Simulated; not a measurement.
We look at the surface energy of the Cu(100) slab, the mean of its two faces. Reaction: 13 Cu (fcc) → cell A.

Cell A: a slab of Cu (fcc, Fm-3m) cut along (100), 13 atoms, square cell of 2.57 Å (6.6 Å²), symmetry P4/mmm, 21.7 Å thick under 16 Å of vacuum, in-plane vectors held at the crystal's; planes from bottom to top: Cu × 13; all atoms within 0.5 Å of the crystal's sites, so no reconstruction; spin state with PBE: run without spin, k-point mesh 18×18×1.
```
Cu
1.0
    2.56669     0.00000     0.00000
    0.00000     2.56669     0.00000
    0.00000     0.00000    37.77909
Cu
13
Direct
  0.00000   0.00000   0.21318
  0.50000   0.50000   0.25970
  0.00000   0.00000   0.30792
  0.50000   0.50000   0.35600
  0.00000   0.00000   0.40400
  0.50000   0.50000   0.45202
  0.00000   0.00000   0.50000
  0.50000   0.50000   0.54798
  0.00000   0.00000   0.59600
  0.50000   0.50000   0.64400
  0.00000   0.00000   0.69208
  0.50000   0.50000   0.74030
  0.00000   0.00000   0.78682
```

Reference: Cu (fcc, Fm-3m), 1 atom in the cell, a perfect crystal on lattice vectors that match the other cells'; spin state with PBE: run without spin, k-point mesh 18×18×25 on the run's own vectors.

All numbers come from an electronic-structure code, plane waves with PAW, the program's default PAW set, cutoff 420 eV. The structures are at rest with PBE, within the held lattices. Neutral cells; Fermi-Dirac smearing of at most 0.10 eV in the solids, energies taken to zero width. A dispersion term (D3(BJ), or D4 for r2SCAN) was computed beside these levels and is taken off wherever the name lacks it. Static lattices, no vibrational contributions. Cells are local rest points, mostly with their start's symmetry. No correction for cell size.

### Question
Predict the value from PBE.

### Answer
1.49 J/m², for 13 Cu (fcc) → cell A.
